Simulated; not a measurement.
Point defect V_Cu+Zn_Cu in fcc Cu

All values below come from PBE, PAW (plane waves to 420 eV). Details: 32-site cell; 6×6×6 shifted k-points; start: the Cu site; Cu 2.57 Å away; no Hubbard U; finite-size errors of tenths of an eV; the relaxation kept the symmetry of the starting site; relaxed from one start, so a lower configuration may exist.

Neighbours after relaxation, in Å: of the emptied site: Zn 2.50, Cu 2.53, Cu 2.54, Cu 2.54, Cu 2.54, Cu 2.54, Cu 2.54, Cu 2.54 (the shell may go on); of the Zn atom: Cu 2.54, Cu 2.54, Cu 2.54, Cu 2.54, Cu 2.58, Cu 2.58, Cu 2.60, Cu 2.60 (the shell may go on).

Formation energies E_f are those of the neutral cell. Chemical conditions: impurity bounded by its compound with the host (Δμ(Cu) = 0.00 eV, Δμ(Zn) = -0.17 eV, bounded by ZnCu (Pm-3m); only phases computed here count, gases as isolated molecules at 0 K). Reference phases: Cu: fcc Cu, Zn: hcp Zn.

```csv
charge,moment (μB),point group,largest move off a lattice site (Å),"E_f, impurity bounded by its compound with the host (eV)"
0,not spin-polarised,C2v,0.06,0.92
```

Point groups are those of the whole cell at tolerances of 0.03 and 0.1 Å ("near" where only the looser one holds); none is given for unsettled states.

All states together cost roughly 40 core-minutes.
